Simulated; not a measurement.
We consider Cs3Sb (Fm-3m, No. 225, 4 atoms in the cell; start mp-10378), described by r²SCAN0 (plane waves, PAW).

Numerical settings: plane-wave cutoff 520 eV, 6×6×6 k mesh, Fermi–Dirac smearing 0.01 eV, scalar-relativistic PAW data made under PBE.

Cell (relaxed with PBEsol):

```yaml
crystal:
  lattice:
    - [0.00000, 4.51513, 4.51513]
    - [4.51513, 0.00000, 4.51513]
    - [4.51513, 4.51513, 0.00000]
  atoms:
    - { symbol: Cs, position: [0.75000, 0.75000, 0.75000] }
    - { symbol: Cs, position: [0.25000, 0.25000, 0.25000] }
    - { symbol: Cs, position: [0.50000, 0.50000, 0.50000] }
    - { symbol: Sb, position: [0.00000, 0.00000, 0.00000] }
```

Give the computed band gap, smallest direct gap on the k points sampled and Γ–Γ gap.


- band gap = 2.43 eV (on the SCF k mesh)
- smallest direct gap on the k points sampled = 2.59 eV
- Γ–Γ gap = 2.92 eV

Note: cell and atoms aren't relaxed at this level (pressure 0.7 GPa).

Spin–orbit coupling is not included; with these elements it can move the gap by several tenths of an eV or more.

Computed values are for the static lattice.

A start named mp-… is a Materials Project structure, which need not be a measured phase.

The program is a quantum-chemistry and plane-wave code.
